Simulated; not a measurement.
Base system: a 16-atom supercell of NaF in the rock salt structure (space group Fm-3m, No. 225) at its relaxed geometry.

```xyz
16
Lattice="0.0000 4.5945 4.5945 4.5945 0.0000 4.5945 4.5945 4.5945 0.0000" Properties=species:S:1:pos:R:3 pbc="T T T"
F      0.0000     0.0000     0.0000
F      2.2973     2.2973     0.0000
F      2.2973     0.0000     2.2973
F      4.5945     2.2973     2.2973
F      0.0000     2.2973     2.2973
F      2.2973     4.5945     2.2973
F      2.2973     2.2973     4.5945
F      4.5945     4.5945     4.5945
Na     2.2973     2.2973     2.2973
Na     4.5945     4.5945     2.2973
Na     4.5945     2.2973     4.5945
Na     6.8918     4.5945     4.5945
Na     2.2973     4.5945     4.5945
Na     4.5945     6.8918     4.5945
Na     4.5945     4.5945     6.8918
Na     6.8918     6.8918     6.8918
```

Computed with Kohn–Sham DFT with the r2SCAN functional, run with PAW and 500 eV plane waves, no SOC.

Base values:

| Quantity | Result |
|---|---|
| Mean distance from the defect site to its nearest host atoms | 2.30 Å |

Now apply this change: a neutral Ce on a Na site, atoms relaxed at fixed cell, starting from a slightly rattled geometry.

Problem. How does this affect the mean distance from the defect site to its nearest host atoms?

Solution. The mean distance from the defect site to its nearest host atoms increases by 0.15 Å (2.30 Å → 2.45 Å).

Problem. Estimate the effect on the largest displacement of a host atom from its site in the perfect cell.

Solution. The largest displacement of a host atom from its site in the perfect cell amounts to 0.20 Å.

The magnetic state is the one reached from the starting moments; the real material's order can differ, and small cells can't hold many antiferromagnetic ones. The 4f electrons are in the valence with no U and their state was not checked, so volumes and moments can be off. In so small a cell the defect repeats every few ångströms: this is an ordered compound, not a dilute defect. No Hubbard U is applied, and correlation can decide whether such a compound is a metal. The defect cell is spin-polarised and ends with 2.9 μB.
